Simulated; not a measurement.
Results of PBEsol (plane waves, PAW) for cubic perovskite TlCdF3.

Settings: plane-wave cutoff 520 eV, 8×8×8 k mesh, Fermi–Dirac smearing 0.01 eV, scalar-relativistic PAW data made under PBE.

Pressure at four volumes; x = ln(V/17.022 Å³). One pressure is withheld.

```
V (Å³/atom)        x  P (GPa)
-----------  -------  -------
16.001       -0.0619     4.84
17.022        0.0000     0.00
17.703        0.0392    -2.38
18.044        0.0583        ?
```

**Question.** Pass a parabola P(x) through the three rows shown, estimate the bulk modulus and its pressure derivative near zero pressure, and predict the withheld pressure.

**Answer.** Slopes between the rows: (0.00 − (4.84))/(0.0000 − (-0.0619)) = -78.19 and (-2.38 − (0.00))/(0.0392 − (0.0000)) = -60.71 GPa. Their difference over the span 0.1011 is c = 17.48/0.1011 = 172.9 GPa, so P(x) = 4.84 + (-78.19)(x − (-0.0619)) + 172.9 (x − (-0.0619))(x − (0.0000)). At the middle row B = −dP/dx = −[-78.19 + 172.9 × 0.0619] = 67.5 GPa, and B′ = dB/dP = 2c/B = 5.1. At x = 0.0583 the parabola gives -3.35 GPa; the run gives -3.37 GPa. The Birch–Murnaghan fit to the energies at all volumes has B0 = 67.0 GPa and B′ = 5.0.

Spin–orbit coupling is not included; it can shift volumes and moduli of such heavy elements.
